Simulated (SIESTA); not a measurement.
Several settings converged on a (001) slab of LiF (cut from a parent of space group no. 225; 8 atoms in the cell)

```yaml
crystal:
  lattice:
    - [2.85819, 0.00000, 0.00000]
    - [-2.85819, 2.85819, 0.00000]
    - [0.00000, 0.00000, 20.06311]
  atoms:
    - { symbol: F, position: [0.00000, 0.50000, 0.44963] }
    - { symbol: F, position: [0.00000, 0.00000, 0.34890] }
    - { symbol: F, position: [0.00000, 0.50000, 0.65110] }
    - { symbol: F, position: [0.00000, 0.00000, 0.55037] }
    - { symbol: Li, position: [0.00000, 0.00000, 0.44963] }
    - { symbol: Li, position: [0.00000, 0.50000, 0.34890] }
    - { symbol: Li, position: [0.00000, 0.00000, 0.65110] }
    - { symbol: Li, position: [0.00000, 0.50000, 0.55037] }
```

Base method: GGA PBE, numerical atomic orbitals DZP, PseudoDojo PBE standard norm-conserving potentials (rewritten from UPF to PSML) (SIESTA).

Base settings: XC.functional = GGA; XC.authors = PBE; potentials = PseudoDojo PBE standard; PAO.BasisSize = DZP; PAO.EnergyShift = 0.005 Ry; MeshCutoff = 400 Ry; kgrid.MonkhorstPack = 5 5 1; OccupationFunction = FD; ElectronicTemperature = 50 meV; PAO.Polarization.NonPerturbative = true.

Core times come from one kind of shared machine, to one figure; runs under 30 s give none.

**The k-point mesh**

Only quantities that move along the ladder and can be compared are tabulated.

| kgrid.MonkhorstPack | free energy less the last step's (meV/atom) | core time / last (rough) |
|---|---|---|
| 3 3 1 | 2.43 | 1 |
| 5 5 1 | 0.05 | 0.6 |
| 6 6 1 | 0.05 | 0.8 |
| 9 9 1 | -0.01 | 1.0 |
| 12 12 1 | 0.00 | 1 |
| 30 30 1 | 0.00 | 1 |

Coarsest kgrid.MonkhorstPack that holds the free energy within 0.5 meV/atom of the last step, with all finer ones: 5 5 1; the step before is off by 2.4 meV/atom.

**The depth of the slab**

On the (001) slab of LiF (cut from a parent of space group no. 225; 4 atoms in the cell), and deeper slabs.

The mesh stays at the base's, so the ladder's end is converged at best in this setting alone.

Only quantities that move along the ladder and can be compared are tabulated; forces are left out, as grid noise moves with the cell.

```tsv
atoms	gap on the mesh (eV)	core time / last (rough)
4	6.684	0.1
8	6.772	0.2
12	6.754	0.5
16	6.747	0.5
24	6.741	0.8
28	6.739	1
```

Smallest size that holds the gap on the mesh within 0.02 eV of the last step, with all finer ones: 12; the step before is off by 0.033 eV.

On the base run: the starting cell has typed, rounded lattice constants, without a prior relaxation at this level. The slab is cut from that crystal, and its faces are unrelaxed. Its lattice was rescaled by up to half a per cent. Spin polarisation is off, though cut faces can carry moments; a gap of a slab can lie between surface states. Values carry the incompleteness of an atom-centred basis.
